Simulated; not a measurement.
We consider antifluorite Rb2S, described by PBE0-D3(BJ) (plane waves, PAW).

Numerical settings: plane-wave cutoff 460 eV, 6×6×6 k mesh, Fermi–Dirac smearing 0.01 eV, scalar-relativistic PAW data made under PBE.

Computed at the level's own relaxed cell.

Question: What does this level give for the lattice constant a, volume per atom, bulk modulus, band gap and pressure derivative B′ of the bulk modulus?

Answer: 
- lattice constant a = 7.637 Å
- volume per atom = 37.11 Å³/atom
- bulk modulus = 19.3 GPa
- band gap = 3.74 eV (on the SCF k mesh)
- pressure derivative B′ of the bulk modulus = 4.4

Spin–orbit coupling is not included.

Computed values are for the static lattice.

Cost on a shared machine: roughly 7 core-minutes.

The program is a quantum-chemistry and plane-wave code.
